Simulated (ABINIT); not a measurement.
**A short convergence ladder for MnO (R3m, 4 atoms in the cell)**

```yaml
crystal:
  lattice:
    - [4.41780, 2.20890, 2.20890]
    - [2.20890, 4.41780, 2.20890]
    - [2.20890, 2.20890, 4.41780]
  atoms:
    - { symbol: Mn, position: [0.00327, 0.00327, 0.00327], spin: 5.0 }
    - { symbol: Mn, position: [0.50000, 0.50000, 0.50000], spin: -5.0 }
    - { symbol: O, position: [0.25000, 0.25000, 0.25000] }
    - { symbol: O, position: [0.75000, 0.75000, 0.75000] }
```
(The spins are starting values, not results.)

Base method: PBE+U, PAW (JTH v2.0 PBE PAW) (plane waves; ABINIT).

Base settings: pseudos = [Mn.GGA_PBE-JTH.xml, O.GGA_PBE-JTH.xml]; ecut = 60 Ry; pawecutdg = 120 Ry; pawxcdev = 0; usepawu = 1; lpawu = 2 -1; upawu = 3.9 0 eV; jpawu = 0 0 eV; nsppol = 2; occopt = 3.

The count of work is k-points × plane waves × bands × iterations; it is no time. Core times come from one kind of shared machine, to one figure; runs under 30 s give none.

**The plane-wave cutoff**

Moved along: pawecutdg.

The second cell is the first with its lattice scaled by 0.98.

The mesh stays at the base's, so the ladder's end is converged at best in this setting alone.

Only quantities that move along the ladder and can be compared are tabulated; the gap is left out on so coarse a mesh.

| ecut | free energy less the last step's (meV/atom) | energy of the compressed cell less the first (meV/atom) | pressure (GPa) | largest difference of a force vector from the last step's (eV/Å) | count of work / last | core time / last (rough) |
|---|---|---|---|---|---|---|
| 20 Ry | 2473.70 | 88.78 | -144.59 | 0.008 | 0.17 | 0.5 |
| 28 Ry | 354.90 | 50.62 | -10.06 | 0.016 | 0.30 | 0.5 |
| 32 Ry | 168.38 | 58.37 | -1.41 | 0.004 | 0.43 | 0.5 |
| 54 Ry | 7.65 | 55.87 | 7.76 | 0.000 | 0.80 | 0.6 |
| 60 Ry | 0.00 | 56.03 | 7.64 | 0.000 | 1.0 | 1 |

Coarsest ecut that holds the pressure within 0.5 GPa of the last step, with all finer ones: 54 Ry; the step before is off by 9.0 GPa.

Coarsest ecut that holds the forces within 0.005 eV/Å of the last step, with all finer ones: 32 Ry, at 0.43 of the last step's count of work; the step before is off by 0.016 eV/Å.

Coarsest ecut that holds the free energy within 5 meV/atom: not settled: the last two steps still differ by 7.6 meV/atom, over half the tolerance, so the ladder does not show it.

At the lowest cutoff the pressure lies 152 GPa under the last step's, the usual sign of Pulay stress in an incomplete plane-wave basis.

On the base run: the starting cell has typed, rounded lattice constants, without a prior relaxation at this level. Its lattice was rescaled by up to half a per cent. One atom was moved a little off its site on purpose. The magnetic order is the one reached from the typed start; others were not searched systematically. With U or open f shells several self-consistent states can exist. In the base run, with a pressure of about 8 GPa the cell is away from its equilibrium volume at this level.
